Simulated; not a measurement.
Ca3PN (Pm-3m): band-edge transport data

Given:

```yaml
crystal:
  lattice:
    - [4.66269, 0.00000, 0.00000]
    - [0.00000, 4.66269, 0.00000]
    - [0.00000, 0.00000, 4.66269]
  atoms:
    - { symbol: Ca, position: [0.50000, 0.00000, 0.50000] }
    - { symbol: Ca, position: [0.00000, 0.50000, 0.50000] }
    - { symbol: Ca, position: [0.50000, 0.50000, 0.00000] }
    - { symbol: P, position: [0.00000, 0.00000, 0.00000] }
    - { symbol: N, position: [0.50000, 0.50000, 0.50000] }
```

Calculation: PBEsol, rigid bands (plane waves, PAW, scalar-relativistic). Cell: cell and atoms relaxed with PBEsol.

```json
{
  "band_gap": "0.70 eV",
  "electron conductivity mass (300 K, dilute)": "0.37 mₑ",
  "hole conductivity mass (300 K, dilute)": "0.38 mₑ",
  "effective density of states N_c (300 K)": "1.2e19 cm⁻³",
  "effective density of states N_v (300 K)": "1.6e19 cm⁻³",
  "density_of_states_mass_electrons": "0.62 mₑ",
  "density_of_states_mass_holes": "0.73 mₑ",
  "Seebeck coefficient, n-type 1e19 cm⁻³, 300 K": "-238 μV/K",
  "best n-type power factor at 300 K for τ = 10 fs (best axis; densities from 1e16 to 1e21 cm⁻³ tried, whether or not they can be reached)": "5.3 μW/(cm·K²) at 3e19 cm⁻³",
  "Seebeck coefficient, p-type 1e19 cm⁻³, 300 K": "253 μV/K",
  "best p-type power factor at 300 K for τ = 10 fs (best axis; densities from 1e16 to 1e21 cm⁻³ tried, whether or not they can be reached)": "6.1 μW/(cm·K²) at 3e19 cm⁻³"
}
```

Rigid bands; masses and Seebeck coefficients take one relaxation time τ for all states and one kind of carrier; polarons and phonon drag are left out. Spin-orbit coupling is left out; where it splits the top of the valence band, N_v and the p-type Seebeck coefficient come out somewhat high without it.

Formula and space group known from diffraction (Crystallography Open Database), not checked to be the room-temperature form: Ca3PN (Pm-3m).
